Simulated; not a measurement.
System: MgF2 (Pa-3, No. 205, 12 atoms in the cell; start mp-1746; a measured phase of this formula has another space group). Method: r²SCAN (plane waves, PAW).

Numerical settings: plane-wave cutoff 560 eV, 8×8×8 k mesh, Fermi–Dirac smearing 0.01 eV, scalar-relativistic PAW data made under PBE.

Cell (relaxed at this level):

```xyz
12
Lattice="4.9354 0.0000 0.0000 0.0000 4.9354 0.0000 0.0000 0.0000 4.9354" Properties=species:S:1:pos:R:3 pbc="T T T"
Mg     0.0000     2.4677     2.4677
Mg     2.4677     2.4677     0.0000
Mg     2.4677     0.0000     2.4677
Mg     0.0000     0.0000     0.0000
F      1.6830     0.7847     4.1507
F      3.2524     4.1507     0.7847
F      0.7847     4.1507     1.6830
F      4.1507     0.7847     3.2524
F      4.1507     1.6830     0.7847
F      0.7847     3.2524     4.1507
F      3.2524     3.2524     3.2524
F      1.6830     1.6830     1.6830
```

Task: Give the computed band gap.

Result: 
band gap: 8.03 eV (direct)

A start named mp-… is a Materials Project structure, which need not be a measured phase.
